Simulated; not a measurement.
Consider a periodic stack without vacuum, cubic WO3 (0 0 1) on diamond (0 0 1) (film strained to the substrate, started from cuts of the bulks and a machine-learned relaxation; slabs C80 and W6O18, which can lie off the formulas): substrate slab C80, film W6O18, surface cells [[-3, -1], [-1, -2]] and [[-1, 1], [-1, -1]], film strained by +4.4 and +4.4 %, outermost planes C/C and O/OW as cut, which need not be the usual terminations and can put a slab off its formula. Its start:

```
CELL_PARAMETERS angstrom
      5.64712     0.00000    -0.01290
      0.00000     5.64712     0.00907
     -0.62444    -1.55802    26.30433
ATOMIC_POSITIONS crystal
  C  0.78864 0.60534 0.07382
  C  0.39107 0.81213 0.07322
  C  0.60458 0.23382 0.07337
  C  0.19596 0.42020 0.07467
  C  0.00471 0.02500 0.07284
  C  0.54873 0.62916 0.04507
  C  0.19355 0.90696 0.04250
  C  0.42928 0.39014 0.04572
  C  0.95680 0.43648 0.04751
  C  0.83889 0.19505 0.04395
  C  0.90970 0.33500 0.14351
  C  0.50096 0.53911 0.14369
  C  0.70510 0.93724 0.14055
  C  0.31205 0.13442 0.14182
  C  0.09849 0.73970 0.14197
  C  0.70102 0.42850 0.11205
  C  0.29163 0.63140 0.11004
  C  0.50605 0.02822 0.10544
  C  0.11158 0.22485 0.10970
  C  0.89536 0.82762 0.10558
  C  0.81283 0.65662 0.21037
  C  0.41328 0.85605 0.21025
  C  0.61473 0.25411 0.21041
  C  0.21366 0.45534 0.21056
  C  0.01448 0.05477 0.21025
  C  0.60860 0.74882 0.17622
  C  0.20966 0.94623 0.17600
  C  0.40992 0.34479 0.17688
  C  0.00897 0.54744 0.17679
  C  0.81059 0.14378 0.17627
  C  0.92194 0.37371 0.27813
  C  0.52245 0.57336 0.27811
  C  0.72236 0.97344 0.27810
  C  0.32191 0.17361 0.27814
  C  0.12261 0.77332 0.27813
  C  0.71799 0.46445 0.24420
  C  0.31857 0.66450 0.24427
  C  0.51777 0.06433 0.24429
  C  0.11748 0.26437 0.24430
  C  0.91850 0.86447 0.24426
  C  0.83115 0.69172 0.34589
  C  0.43110 0.89142 0.34577
  C  0.63024 0.29151 0.34580
  C  0.23044 0.49133 0.34592
  C  0.03053 0.09148 0.34583
  C  0.62694 0.78229 0.31196
  C  0.22658 0.98242 0.31199
  C  0.42619 0.38263 0.31198
  C  0.02664 0.58247 0.31201
  C  0.82624 0.18264 0.31198
  C  0.93945 0.40762 0.41365
  C  0.53940 0.60982 0.41321
  C  0.73834 0.01104 0.41401
  C  0.33990 0.20743 0.41391
  C  0.13870 0.81122 0.41370
  C  0.73547 0.49999 0.37961
  C  0.33456 0.70116 0.37964
  C  0.53500 0.10026 0.37975
  C  0.13556 0.29931 0.37984
  C  0.93427 0.90156 0.37987
  C  0.84000 0.73077 0.47914
  C  0.44215 0.92738 0.48286
  C  0.65386 0.32699 0.48231
  C  0.25297 0.52280 0.47846
  C  0.04846 0.12723 0.48441
  C  0.63794 0.82117 0.44742
  C  0.24120 0.01954 0.44907
  C  0.44925 0.41549 0.44694
  C  0.04270 0.61813 0.44656
  C  0.84663 0.21722 0.44893
  C  0.00013 0.53262 0.54311
  C  0.54871 0.63120 0.54507
  C  0.75079 0.02875 0.54889
  C  0.36739 0.27280 0.54612
  C  0.11266 0.75242 0.54292
  C  0.75475 0.54568 0.51587
  C  0.34925 0.72751 0.51559
  C  0.54934 0.13583 0.51761
  C  0.15851 0.34317 0.51665
  C  0.94685 0.92592 0.51676
  W  0.36400 0.51886 0.67841
  W  0.85383 0.02399 0.67326
  O  0.10979 0.30325 0.66856
  O  0.57806 0.77258 0.66870
  O  0.59429 0.28776 0.67365
  O  0.08458 0.79562 0.66993
  O  0.46752 0.45923 0.57873
  O  0.78073 0.08241 0.59555
  W  0.41059 0.57419 0.82293
  W  0.91570 0.06861 0.81818
  O  0.12846 0.31795 0.81948
  O  0.62733 0.81365 0.81881
  O  0.62453 0.32910 0.82357
  O  0.13087 0.82424 0.81393
  O  0.36104 0.54957 0.74774
  O  0.84905 0.06193 0.74645
  W  0.42307 0.56135 0.96522
  W  0.89159 0.10279 0.96312
  O  0.16368 0.32002 0.96055
  O  0.67470 0.85762 0.96667
  O  0.66632 0.35882 0.94958
  O  0.16426 0.84537 0.99336
  O  0.35883 0.62249 0.89352
  O  0.90480 0.05632 0.88905
```

The start was prepared with a machine-learned potential, and the result is one local minimum, with the in-plane cell held and forces under 0.04 eV/Å in a relaxation without spin polarisation; the film can end far from its bulk form.

Level of theory: PBE (plane waves to 420 eV, PAW). Spin–orbit coupling is left out. Its k-point mesh 4×4×1, Fermi–Dirac width 0.05 eV.

Predict the relaxed interface.


| Property | Result |
|---|---|
| interface area | 31.9 Å² |
| period | 26.13 Å |
| heights between the nearest atoms of the two slabs at the two interfaces | 1.19 and 1.27 Å |
| C–W contacts across the interfaces within 1.22 times the sum of covalent radii | 3, mean 2.21 Å |
| C–O contacts across the interfaces within 1.22 times the sum of covalent radii | 3, mean 1.31 Å |
| two interfaces | unlike |
| spin-polarised check at this geometry | keeps a moment, energy -0.24 eV against the non-magnetic state; forces rise above 0.2 eV/Å, so the geometry isn't relaxed for the magnetic state |
